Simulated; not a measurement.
A periodic model of amorphous alumina (Al48O72):

```xyz
120
Lattice="11.4594 -0.2584 0.3093 -0.2584 10.6035 -0.1366 0.3093 -0.1366 10.7820" Properties=species:S:1:pos:R:3 pbc="T T T"
Al    11.5683     0.7872     6.0164
Al     9.5044     7.6003     7.8614
Al     8.8707     4.9561     3.2205
Al     8.1435     2.0584     8.0148
Al     2.3878     7.5802     8.3907
Al     0.4506     6.9697     5.8059
Al     1.7341     0.3410     8.6141
Al     5.3279     7.3854     7.0383
Al     2.6115     7.5295     0.8712
Al     0.6059     0.2133     1.1878
Al     6.7003     9.3035     3.2647
Al     4.1228     4.9127     8.4611
Al    11.2678     5.6383     1.1181
Al     2.8191     2.1445     6.1888
Al     3.3207     7.7930     4.1818
Al     9.8596    10.0530     8.7790
Al     5.2512     1.2946     4.1441
Al     9.6270     2.8696     5.2512
Al     2.5484     4.9849     2.5321
Al     1.9198     3.4210    10.0706
Al     9.4062     1.0368     0.3695
Al     7.3239     9.2501     0.4261
Al     4.0106     5.0904     5.1071
Al     0.0462     2.9862     1.9443
Al     4.8464    10.0215     0.3205
Al     9.6573     7.8189     2.2137
Al     0.2160     8.3612    10.0865
Al     1.0565     3.7826     4.7965
Al     0.8515     8.2894     2.9426
Al     2.6070    -0.0347     3.8550
Al     8.0151     0.1956     5.4719
Al     9.6526     8.7420     5.0747
Al     4.4107     4.7495     0.5934
Al     1.0587     4.7928     7.4397
Al     5.6748     7.1631     9.9467
Al     5.7735     4.0475     2.6851
Al     6.2675     6.5138     4.5308
Al     6.6790     6.9153     1.9725
Al     5.5316     3.1533     6.8922
Al     3.3518     2.0849     1.5487
Al     3.5343     9.9556     6.6869
Al     5.3331     2.2348     9.9991
Al     8.0505     2.3999     2.9063
Al     7.4245     3.2124     0.2577
Al     8.0428     5.1240     6.6289
Al     9.9409     5.0785     9.4523
Al     6.7294     9.5137     8.0899
Al    11.2275     2.1825     8.4022
O      5.6814     3.3879     0.5791
O      6.2166     2.3746     3.2111
O      6.0734     9.9422     1.6156
O      3.3588     9.5774     4.9010
O      2.2983     9.2318     7.7836
O      9.1009     9.8462    10.5157
O      2.8226     3.6840     5.1561
O      1.0840     4.1121     3.0200
O      0.3653     4.2021     0.5040
O      1.8331     0.9505     5.1512
O      3.5605     3.1520    10.7537
O      2.9682     5.7724     0.9848
O      8.5504     9.1130     7.8783
O      7.6055     4.0640     2.2640
O      7.1513     2.0843     9.5189
O      4.1204     8.3561     0.0553
O      3.9352     6.8048     8.0925
O      1.9030     7.6362    10.0978
O      5.5895     4.8379     4.3101
O      4.7407     1.9920     5.7508
O      6.7810     7.5015     0.2612
O      0.9772    10.1059     2.6535
O      7.2730     3.5195     7.0957
O      0.9237     6.9477     1.7293
O      8.4575     1.6985     4.5566
O      6.9183     6.4512     6.2024
O      3.8663     3.7023     2.3582
O     11.1466     3.9953     8.7465
O      8.0894     1.7917     1.2030
O     10.1707    -0.1919     5.6223
O      9.7044     2.3907     7.0794
O      3.1186     0.9281     7.5029
O      8.0602     8.5827     2.0661
O      4.6382     4.7047     6.7536
O      1.5783     1.8178     1.5487
O      1.1960     2.0410     9.2643
O      0.4190     5.1864     5.6753
O      5.1576     9.2875     7.0816
O      7.9397     9.0690     4.7256
O      6.4552     9.8276     9.8524
O      9.8394     3.3073     3.0465
O      3.8165     1.0081     3.0701
O      5.1584     5.4446     9.8316
O      4.5336     7.0346     5.4361
O      7.7025     6.3409     3.4192
O      1.1912     6.6649     7.4233
O     10.7876     8.7608     1.2143
O      0.9794    10.1782    10.0687
O     11.2679     2.2404     4.9592
O      9.8688     1.2963     9.3777
O      1.4025     7.8529     4.6336
O     10.5155     8.0777     3.7190
O      2.8134     8.3848     2.5152
O      4.8101     3.0273     8.5011
O      8.8514     4.1430    10.3348
O      8.9442     4.5656     5.1433
O     10.9291     6.2566    10.4007
O      5.5406     5.6074     1.7272
O      2.3732     4.5879     8.7280
O      6.4129     0.0216     4.4822
O     10.7092     8.4158     8.9104
O     11.5935     0.2619     7.8408
O     10.3030     7.5479     6.2711
O      7.5101     0.5420     7.2019
O      9.8357     6.0044     2.1166
O     10.6893     1.1538     1.5515
O      9.0697     5.8709     8.0247
O      3.0467     5.9768     3.8722
O      6.4230     7.6553     8.4304
O      5.7212     7.8094     3.3113
O      4.3008     0.9955     0.2665
O      1.1700     2.9471     6.7979
```

Method: PBE, scalar-relativistic without spin-orbit coupling (plane waves to 420 eV, PAW).

The cell was made by melting and quenching with the CHGNet potential and then relaxed with DFT. O atoms were pushed apart under 1.9 Å during the dynamics, to hinder bonds among them. The hot cell started wider than the set density and was brought back towards it in steps. It is the lowest in DFT energy of 4 quenches. It is a model cell: composition and starting density were chosen by hand, and all elements were melted together. No dispersion term was used. A short ab initio anneal came between quench and relaxation. Its density started from a set value of 3.15 and ended at 3.11 g/cm³. The simulated quench (nominally 140 K/ps over its main leg) is rapid and tends to freeze in more defects than a deposited or slowly cooled glass has. One small periodic cell is one sample of the glass; other quenches scatter about these values. Volume and shape were free in the relaxation.

Cut-offs for bonds: Al-Al 2.66 Å, Al-O 2.34 Å, O-O 1.58 Å. Two cations that share two anions don't count as bonded, nor two that share one unless they lie closer than Al-Al 2.59 Å.

### Question
Give the coordination numbers, mean bond lengths and angles.

### Answer

- Mean coordination of Al by anions: 4.69 (18 with 4, 27 with 5, 3 with 6)
- Mean coordination of O: 3.12 (1 with 2, 61 with 3, 10 with 4)
- Mean Al-O bond: 1.861 Å (spread 0.100 Å, 225 counted)
- Bond angle at Al: mean 107.0°, spread 24.0°
- Bond angle at O: mean 114.9°, spread 16.8°

### Question
List the pairs of like atoms that count as bonded by the rules above.

### Answer
There are none by these rules.
